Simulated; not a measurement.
Response to strain in C

The parent structure is C (space group P6/mmm, No. 191; a cell from a computed database, its experimental status unchecked; a single flat graphene sheet, repeated every 20 Å along the Cartesian z axis with vacuum between).

```xyz
2
Lattice="2.4554 0.0000 0.0000 -1.2277 2.1264 0.0000 0.0000 0.0000 19.9966" Properties=species:S:1:pos:R:3 pbc="T T T"
C      1.2277     0.7088     0.0000
C      0.0000     1.4176     0.0000
```

Cartesian axes are those of the cell as printed.

Strains are applied to the cell and any free atomic positions relax; under biaxial strain the out-of-plane vector relaxes too.

Method: r2SCAN+rVV10, PAW, cutoff 500 eV, without spin-orbit coupling.

Notes on the quantities. pressure: mean of the normal stresses over the whole cell, vacuum included, compression positive. It comes from the in-plane stress, and its size depends on the chosen spacing of the sheets, so it is not a pressure of bulk carbon.

```tsv
variant	pressure	shortest interatomic distance
base	0.0 GPa	1.418 Å
biaxial strain −1.35 %, plane normal [001], relaxed out of plane	2.1 GPa	1.398 Å
biaxial strain +0.42 %, plane normal [001], relaxed out of plane	-0.6 GPa	1.424 Å
biaxial strain +3.98 %, plane normal [001], relaxed out of plane	-4.8 GPa	1.474 Å
isotropic strain −4.64 %	8.8 GPa	1.352 Å
```

All cases were solved on a 15 × 15 × 2 k-mesh. No phonon test of stability was made. This is not the structure that C has at room temperature and ambient pressure.
